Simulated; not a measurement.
```
CELL_PARAMETERS angstrom
      2.60365    -4.50965     0.00000
      2.60367     1.50323     4.55590
     -5.20746    -3.00653     4.55599
ATOMIC_POSITIONS crystal
  Ir 0.00000 0.29883 0.14942
  Ir 0.50000 0.79883 0.64942
  Ga 0.99999 0.71361 0.85681
  Ga 0.49999 0.21361 0.35681
  Ga 0.00001 0.71361 0.35681
  Ga 0.50001 0.21361 0.85681
  Ir 0.00000 0.29883 0.64942
  Ir 0.50000 0.79883 0.14942
  O  0.84065 0.34824 0.39554
  O  0.34065 0.84824 0.89554
  O  0.14176 0.64933 0.59443
  O  0.64176 0.14933 0.09443
  O  0.80111 0.98998 0.75379
  O  0.30111 0.48998 0.25379
  O  0.19889 0.98998 0.25379
  O  0.69889 0.48998 0.75379
  O  0.35824 0.14933 0.59443
  O  0.85824 0.64933 0.09443
  O  0.65935 0.84824 0.39554
  O  0.15935 0.34824 0.89554
```

Levels used, each named beside its values: PBE (plane waves to 420 eV, PAW); PBE with spin-orbit coupling (plane waves to 420 eV, PAW); HSE06 (plane waves to 420 eV, PAW). Geometries and values that name no level are of the first. Values not marked SOC have no spin–orbit coupling; PBE gaps are too small against experiment. Its k-point mesh 5×4×3, Fermi–Dirac width 0.01 eV. HSE06 ran on meshes of its own (3×3×2); its edges and gaps are taken over the mesh and over extra points off it, mostly where PBE has its edges.

Q: Give the composition and order of this alloy cell, and its volume, bond lengths and gap.

A: A 20-atom cell of (Ga,Ir)2O3 started in the corundum structure, site fractions Ga 0.500, Ir 0.500, short-range order -1.00 in the first shell of the mixed sites (0 is random, a negative value favours unlike neighbours), space group R3c at the end, an ordered arrangement that its symmetry holds.
```
Quantity                                                                                                                                                                                                                      Result
--------------------------------------------------  --------------------------------------------------------------------------------------------------------------------------------------------------------------------------------
volume per atom                                                                                                                                                                                                             10.70 Å³
Ir–O bonds                                                                                                                                                                              2.078 Å on average, from 2.067 to 2.089 (24)
Ga–O bonds                                                                                                                                                                              2.056 Å on average, from 1.949 to 2.163 (24)
oxygen neighbours                                   six around each Ir and each Ga, as in corundum
PBE gap over the mesh and listed points off it                                                                                                                                                                               0.68 eV
HSE06 gap (3×3×2 mesh)                                                                                                                                                                                                       2.38 eV
PBE+SOC gap over the mesh and listed points off it                                                                                                                                                                           0.44 eV
```
